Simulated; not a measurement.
Output of an unnamed-code run (abridged):

```
WARN dft: RAYON_NUM_THREADS=1 ignored (pool sized by the plan → 1); use --threads N
Pseudopotentials: kind: paw
Pseudopotential: Al, paw, valence charge 3
Pseudopotential: H, paw, valence charge 1
Crystal: 8 atoms, lattice volume = 66.658 Å³
Basis set: ecut = 420 eV, 1309 PW (Γ), exchange–correlation on 64×64×64 points (8 copies of the dense FFT grid, shifted against one another)
Bands: 14, of which v1, the nominal top of the filled ones, is band 6 counted from 1 (5 counted from 0)
Symmetry: 3 space group operations
Space group: R3 (ITA 146), of the structure as read, at distance tolerance 4.1e-5 Å
k-points: 60 of 343 (time reversal used)
PAW frozen core: Al, regenerated for the run's functional, and the local potential with it
Initial density: superposition of atomic densities (neutral atoms: chi_scale 0, normalization atom), corrected by the library's trained network
Initial wavefunctions: pseudopotential atomic-orbital guess
Eigensolver: davidson
Functional: x = pbesol(κ = 0.804, μ = 0.12345679012345678), c = pbesol(β = 0.046)
SCF iter   1: F=—  HF=-1142.974929 eV  |F-HF|=—  |Δ(HF+E_count)|=         —  Δρ=7.93e-3  dr2=2.71e-2  ethr=1.77e-3  ⟨swp⟩=4.8  Hψ=4391  notcnv=0  defer=308
all-band conjugate gradients solve this SCF's bands
preconditioner: auto → none
SCF iter   2: F=—  HF=-1142.968097 eV  |F-HF|=—  |Δ(HF+E_count)|=   6.83e-3  Δρ=2.85e-3  dr2=3.58e-3  ethr=2.26e-4  ⟨swp⟩=1.3  Hψ=1345  notcnv=0  defer=249
SCF iter   3: F=—  HF=-1142.967170 eV  |F-HF|=—  |Δ(HF+E_count)|=   9.27e-4  Δρ=1.23e-4  dr2=1.01e-5  ethr=2.98e-5  ⟨swp⟩=2.5  Hψ=1096  notcnv=0  defer=282
SCF iter   4: F=—  HF=-1142.967184 eV  |F-HF|=—  |Δ(HF+E_count)|=   1.43e-5  Δρ=2.16e-5  dr2=1.68e-7  ethr=8.41e-8  ⟨swp⟩=2.0  Hψ=1066  notcnv=0  defer=138
iter 5 did not close the SCF: its close was put off for the readings that it lacked (scf_convergence_deferred on its scf_iter line)
SCF iter   5: F=-1142.967184 eV  HF=-1142.967184 eV  |F-HF|=1.77e-8  |Δ(HF+E_count)|=   6.42e-8  Δρ=5.21e-6  dr2=3.26e-8  ethr=1.40e-9  ⟨swp⟩=2.5  Hψ=1023  notcnv=0  defer=138
SCF iter   6: F=-1142.967184 eV  HF=-1142.967184 eV  |F-HF|=1.00e-10  |Δ(HF+E_count)|=   5.01e-9  Δρ=1.01e-6  dr2=7.73e-10  ethr=2.72e-10  ⟨swp⟩=7.5  Hψ=5749  notcnv=0
SCF 1 converged in 6 iterations: F = -1142.967184 eV  dr2 = 7.73e-10
SCF converged after 6 iterations
Free energy (F): -1142.967184 eV
Harris-Foulkes:  -1142.967184 eV  (|F-HF|=1.00e-10)
Internal energy: -1142.967184 eV  (E = F + TS)
E sigma→0 (E₀):  -1142.967184 eV
Fermi energy:    1.197033 eV
--- Per-component energies (eV) ---
  E_band       = -24.124280
  E_kinetic    = 131.341627
  E_local      = -89.650508  (includes V_loc(G=0)·N_el)
  E_nonlocal   = 28.291243
  E_hartree    = 22.639015
  E_xc         = -132.509414
  E_vxc        = -128.395565  (∫ρ·V_xc dr)
  E_paw        = -912.390441  (= ΣΔE_a)
  E_vpaw       = -10.981578  (= ΣTr[D̂ρ^β])
  E_aug_tail   = -0.007653  (compensation charges beyond the density's cutoff)
  E_ewald      = -190.719332
  E_core_change = 0.038278  (= ΣΔE_core)
  E_smearing   = -0.000000  (= −TS)
  E_closure    = -0.000000  (closes the sum)
  Σ components = -1142.967184   (vs F -1142.967184, Δ=0.00e0)
--- Forces (eV/Å), atoms counted from 1 ---
  atom   1  Al     0.00000000    -0.00000003    -0.64908392
  atom   2  Al    -0.00000000     0.00000001     0.22910643
  atom   3  H      0.09769516    -0.01145920     0.06693923
  atom   4  H      0.02242901    -0.17569317     0.07305406
  atom   5  H     -0.03892362     0.09033609     0.06693922
  atom   6  H      0.14094025     0.10727068     0.07305405
  atom   7  H     -0.05877154    -0.07887689     0.06693923
  atom   8  H     -0.16336925     0.06842250     0.07305405
  max |Σ_I F_I| component: 2.34e-6 eV/Å
--- Stress (GPa, compression-positive) ---
        0.491532       0.000004      -0.000000
       -0.000004       0.491532      -0.000000
        0.000000      -0.000000       0.223111
  P = ⅓ Tr σ = 0.4021 GPa (4.021 kbar)
  The stress holds the Pulay correction. Without it, at fixed plane waves, as pw.x and ABINIT print it: P = 0.2080 GPa
--- Band table (eV; the first three rows and the last of 60) ---
  k-point 0: bands = ["-7.6310", "-1.1924", "-0.5391", "-0.5391", "1.1377", "1.1377", "3.4211", "6.8885", "6.9953", "6.9953", "8.0936", "8.0936", "8.2881", "10.1824"]
  k-point 1: bands = ["-7.4280", "-1.4650", "-1.0159", "-0.5953", "0.8765", "1.0118", "3.9144", "6.6491", "6.7736", "7.3286", "7.5681", "8.5909", "9.8217", "11.3385"]
  k-point 2: bands = ["-6.8252", "-2.9630", "-0.8908", "-0.6615", "0.3280", "0.6054", "4.5461", "5.9153", "7.0990", "7.6353", "8.6783", "10.4725", "12.0253", "13.4221"]
  k-point 59: bands = ["-5.5576", "-5.1096", "-1.2458", "-0.7329", "0.3206", "0.6394", "6.3343", "6.4739", "8.4035", "8.9827", "9.1779", "10.8211", "11.7359", "12.0057"]
```

The structure:

```
CELL_PARAMETERS angstrom
      2.21472     1.27867     3.92305
     -2.21472     1.27867     3.92305
      0.00000    -2.55734     3.92305
ATOMIC_POSITIONS crystal
  Al 0.00425 0.00425 0.00425
  Al 0.50000 0.50000 0.50000
  H  0.88262 0.25000 0.61738
  H  0.11738 0.75000 0.38262
  H  0.61738 0.88262 0.25000
  H  0.38262 0.11738 0.75000
  H  0.25000 0.61738 0.88262
  H  0.75000 0.38262 0.11738
```

Q: What input produced this log?

A: Other spellings and defaults could give the same log, and not every line can be read from it. The input that was run (DFT, PBEsol, plane waves, default PAW files made with PBE):

Unnamed-code input:
```yaml
# AlH3
crystal:
  lattice:
    - [2.21471800, 1.27866900, 3.92304800]
    - [-2.21471800, 1.27866900, 3.92304800]
    - [0.00000000, -2.55733700, 3.92304800]
  atoms:
    - { symbol: Al, position: [0.00424800, 0.00424800, 0.00424800] }
    - { symbol: Al, position: [0.50000000, 0.50000000, 0.50000000] }
    - { symbol: H, position: [0.88262000, 0.25000000, 0.61738000] }
    - { symbol: H, position: [0.11738000, 0.75000000, 0.38262000] }
    - { symbol: H, position: [0.61738000, 0.88262000, 0.25000000] }
    - { symbol: H, position: [0.38262000, 0.11738000, 0.75000000] }
    - { symbol: H, position: [0.25000000, 0.61738000, 0.88262000] }
    - { symbol: H, position: [0.75000000, 0.38262000, 0.11738000] }
basis:
  ecutwfc: 420.0
kpoints:
  mp_grid:
    grid: [7, 7, 7]
hamiltonian:
  xc: pbesol
  pseudopotentials:
    kind: paw
scf:
  occupations:
    method: fixed
output:
  forces: true
  eigenvalues: true
  stress: true
```

The starting cell comes from a database of computed structures (which also holds hypothetical and non-ambient phases and stackings), without a prior relaxation at this level. Its lattice was rescaled by up to half a per cent. One atom was moved a little off its site on purpose. The unnamed code's pressure includes its estimate of the finite-basis (Pulay) stress.

The unnamed code is a program for electronic structure.
